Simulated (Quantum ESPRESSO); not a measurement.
Input and output of a self-consistent single point for SrTe (Fm-3m, 2 atoms in the cell) (Quantum ESPRESSO)

Computed with LDA (PZ), GBRV 1.5 ultrasoft (LDA) pseudopotentials (plane waves; Quantum ESPRESSO).

Input:

```fortran
&control
  calculation = 'scf'
  prefix = 'srte'
  outdir = './work'
  pseudo_dir = './'
  tprnfor = .true.
  tstress = .true.
/
&system
  ibrav = 0
  nat = 2
  ntyp = 2
  ecutwfc = 40
  ecutrho = 200
  occupations = 'smearing'
  smearing = 'fd'
  degauss = 0.0036749
/
&electrons
  conv_thr = 1.0e-11
  mixing_beta = 0.3
/
ATOMIC_SPECIES
Sr    87.6200  sr_lda_v1.uspp.F.UPF
Te   127.6000  te_lda_v1.uspp.F.UPF
CELL_PARAMETERS angstrom
   0.000000000     3.339990000     3.339990000
   3.339990000     0.000000000     3.339990000
   3.339990000     3.339990000     0.000000000
ATOMIC_POSITIONS crystal
Sr    0.000000000    0.000000000    0.000000000
Te    0.500000000    0.500000000    0.500000000
K_POINTS automatic
7 7 7  0 0 0
```

Output, abridged:

```
     Message from routine setup:
     using ibrav=0 with symmetry is DISCOURAGED, use correct ibrav instead
     G-vector sticks info
     --------------------
     sticks:   dense  smooth     PW     G-vecs:    dense   smooth      PW
     Sum        1099     871    253                23973    17153    2741

     bravais-lattice index     =            0
     lattice parameter (alat)  =       8.9260  a.u.
     unit-cell volume          =     502.8774 (a.u.)^3
     number of atoms/cell      =            2
     number of atomic types    =            2
     number of electrons       =        16.00
     number of Kohn-Sham states=           12
     kinetic-energy cutoff     =      40.0000  Ry
     charge density cutoff     =     200.0000  Ry
     scf convergence threshold =      1.0E-11
     mixing beta               =       0.3000
     number of iterations used =            8  plain     mixing
     Exchange-correlation= SLA  PZ   NOGX NOGC
                           (   1   1   0   0   0   0   0)

     crystal axes: (cart. coord. in units of alat)
               a(1) = (   0.000000   0.707107   0.707107 )
               a(2) = (   0.707107   0.000000   0.707107 )
               a(3) = (   0.707107   0.707107   0.000000 )

     reciprocal axes: (cart. coord. in units 2 pi/alat)
               b(1) = ( -0.707107  0.707107  0.707107 )
               b(2) = (  0.707107 -0.707107  0.707107 )
               b(3) = (  0.707107  0.707107 -0.707107 )

     ./sr_lda_v1.uspp.F.UPF
     Pseudo is Ultrasoft + core correction, Zval = 10.0
     Using radial grid of  883 points,  6 beta functions with:
     Q(r) pseudized with  6 coefficients,  rinner =    1.400   1.400   1.400
                                                       1.400   1.400

     ./te_lda_v1.uspp.F.UPF
     Pseudo is Ultrasoft + core correction, Zval =  6.0
     Using radial grid of  891 points,  5 beta functions with:
     Q(r) pseudized with  6 coefficients,  rinner =    1.800   1.800   1.800
                                                       1.800   1.800

     atomic species   valence    mass     pseudopotential
     Sr               10.00    87.62000     Sr( 1.00)
     Te                6.00   127.60000     Te( 1.00)

     48 Sym. Ops., with inversion, found

   Cartesian axes

     site n.     atom                  positions (alat units)
         1        Sr     tau(   1) = (   0.0000000   0.0000000   0.0000000  )
         2        Te     tau(   2) = (   0.7071068   0.7071068   0.7071068  )

     number of k points=    20  Fermi-Dirac smearing, width (Ry)=  0.0037
                       cart. coord. in units 2pi/alat
        k(    1) = (   0.0000000   0.0000000   0.0000000), wk =   0.0058309
        k(    2) = (   0.1010153   0.1010153  -0.1010153), wk =   0.0466472
        k(    3) = (   0.2020305   0.2020305  -0.2020305), wk =   0.0466472
   [... 17 lines left out ...]

     Dense  grid:    23973 G-vectors     FFT dimensions: (  45,  45,  45)

     Smooth grid:    17153 G-vectors     FFT dimensions: (  36,  36,  36)

     Initial potential from superposition of free atoms

     starting charge      15.9728, renormalised to      16.0000

     negative rho (up, down):  6.421E-02 0.000E+00

     Self-consistent Calculation

     iteration #  1     ecut=    40.00 Ry     beta= 0.30
     Davidson diagonalization with overlap
     ethr =  1.00E-02,  avg # of iterations =  3.0

     Threshold (ethr) on eigenvalues was too large:
     Diagonalizing with lowered threshold

     Davidson diagonalization with overlap
     ethr =  5.53E-04,  avg # of iterations =  1.2

     negative rho (up, down):  6.457E-02 0.000E+00

     total energy              =     -97.00617076 Ry
     estimated scf accuracy    <       0.08602674 Ry

     iteration #  2     ecut=    40.00 Ry     beta= 0.30
     Davidson diagonalization with overlap
     ethr =  5.38E-04,  avg # of iterations =  1.9

     negative rho (up, down):  6.529E-02 0.000E+00

     total energy              =     -97.00560640 Ry
     estimated scf accuracy    <       0.01649062 Ry

     iteration #  3     ecut=    40.00 Ry     beta= 0.30
     Davidson diagonalization with overlap
     ethr =  1.03E-04,  avg # of iterations =  4.2

     negative rho (up, down):  6.619E-02 0.000E+00

     total energy              =     -97.00883879 Ry
     estimated scf accuracy    <       0.00167497 Ry

   [... 8 blocks of this kind left out ...]

     iteration # 12     ecut=    40.00 Ry     beta= 0.30
     Davidson diagonalization with overlap
     ethr =  4.87E-13,  avg # of iterations =  2.8

     negative rho (up, down):  6.636E-02 0.000E+00

     total energy              =     -97.00902968 Ry
     estimated scf accuracy    <          5.3E-11 Ry

     iteration # 13     ecut=    40.00 Ry     beta= 0.30
     Davidson diagonalization with overlap
     ethr =  3.30E-13,  avg # of iterations =  2.9

     negative rho (up, down):  6.636E-02 0.000E+00

     End of self-consistent calculation

          k = 0.0000 0.0000 0.0000 (  2109 PWs)   bands (ev):

   -29.3997 -11.4174 -11.4174 -11.4174  -4.8871   5.1577   5.1577   5.1577
     7.7303   8.3111   8.3111   8.3111

          k = 0.1010 0.1010-0.1010 (  2133 PWs)   bands (ev):

   -29.3989 -11.4427 -11.4188 -11.4188  -4.7788   4.3065   4.8754   4.8754
     8.1293   8.5823   8.5823   8.9320

   [... 18 blocks of this kind left out ...]

     the Fermi energy is     5.9629 ev

!    total energy              =     -97.00902968 Ry
     estimated scf accuracy    <          1.9E-14 Ry
     smearing contrib. (-TS)   =      -0.00000000 Ry
     internal energy E=F+TS    =     -97.00902968 Ry

     The total energy is F=E-TS. E is the sum of the following terms:
     one-electron contribution =     -18.49500522 Ry
     hartree contribution      =      13.91542323 Ry
     xc contribution           =     -32.67429384 Ry
     ewald contribution        =     -59.75515384 Ry

     convergence has been achieved in  13 iterations

     negative rho (up, down):  6.636E-02 0.000E+00

     Forces acting on atoms (cartesian axes, Ry/au):

     atom    1 type  1   force =     0.00000000    0.00000000    0.00000000
     atom    2 type  2   force =     0.00000000    0.00000000    0.00000000

     Total force =     0.000000     Total SCF correction =     0.000000

     negative rho (up, down):  6.636E-02 0.000E+00
          total   stress  (Ry/bohr**3)                   (kbar)     P=      -23.84
  -0.00016203  -0.00000000  -0.00000000          -23.84       -0.00       -0.00
  -0.00000000  -0.00016203  -0.00000000           -0.00      -23.84       -0.00
  -0.00000000  -0.00000000  -0.00016203           -0.00       -0.00      -23.84

   JOB DONE.
```

The run converged in 13 iterations.

The starting cell has typed, rounded lattice constants, without a prior relaxation at this level. Its lattice was rescaled by up to half a per cent.
